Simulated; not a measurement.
**SiS2 with two functionals, pressure 1.5 GPa**

Take SiS$_{2}$ (space group I-42d, No. 122; a = 5.652 Å, c = 8.719 Å) as the base.

(Cell as relaxed with PBE.)

Levels (PAW, earlier PAW set): PBE (420 eV, no spin-orbit coupling); r2SCAN (500 eV, scalar-relativistic without spin-orbit coupling).

Each level relaxes its own structure.

```
base                      PBE    r2SCAN
-------------------  --------  --------
volume per atom      23.21 Å³  22.37 Å³
lattice parameter a   5.652 Å   5.556 Å
band gap              3.27 eV   3.54 eV
```

One thing is altered: a hydrostatic pressure of 1.5 GPa.

| quantity | PBE | r2SCAN |
|---|---|---|
| shift of the gap caused by the change | -0.22 eV | -0.24 eV |
| electron mass | 0.38 mₑ along c, 0.59 mₑ across (at Γ) | 0.38 mₑ along c, 0.53 mₑ across (at Γ) |
| lattice parameter a | 5.496 Å | 5.413 Å |
| band gap | 3.05 eV | 3.30 eV |
| smallest direct gap | 3.17 eV | 3.44 eV |

PBE's shift of the gap caused by the change lies 0.02 eV above r2SCAN's; PBE's lattice parameter a lies 0.083 Å above r2SCAN's (1.5 %); PBE's band gap lies 0.25 eV below r2SCAN's; PBE's smallest direct gap lies 0.27 eV below r2SCAN's. Neither level is exact; r2SCAN is the comparison here, not a measurement.

Load acts through the strain it causes; cell and atoms are relaxed under it. Masses are band curvatures over ±0.01 Å⁻¹ around the edge. Whether these cells are dynamically stable was not tested.
